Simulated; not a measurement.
Cost and result by functional for the surface energy of the (311) surface of diamond in its 1x1 cell, relaxed from an ideal cut (the real face may reconstruct), outermost plane spacing 0.27 Å in the ideal cut (one of several cuts of this face), in the program (plane waves, PAW). Single points on the PBE structure, on one kind of machine; costs are rough ratios of the slab run's core time (references not counted) to the cheapest single point. r2SCAN's cost holds its higher cutoff (500 against 420 eV). Differences are taken against r2SCAN for comparison alone: no measured value is at hand, so the table doesn't rank accuracy.

Slab: 22 atoms, 11.0 Å thick at the start; k 10x6x1, smearing 0.025 eV, dipole-corrected; all atoms relaxed; held to the part of the start's symmetry that mesh and held atoms allow; no spin (no spin-polarised run to compare, though such a face may carry moments), no spin-orbit, no U. The slab shows no gap on its mesh. These notes are the PBE run's.

```csv
functional,relative cost,surface energy (J/m²),less r2SCAN (J/m²)
LDA,1,6.61,0.24
RPBE,1,5.69,-0.68
PBEsol,1,6.35,-0.02
r2SCAN,2,6.37,0.00
PBE (the relaxed run's value),–,5.97,-0.40
```

The values span 0.92 J/m², while the single points' costs differ by a factor of roughly 2. Differences are of unrounded values.

The program is a first-principles code.
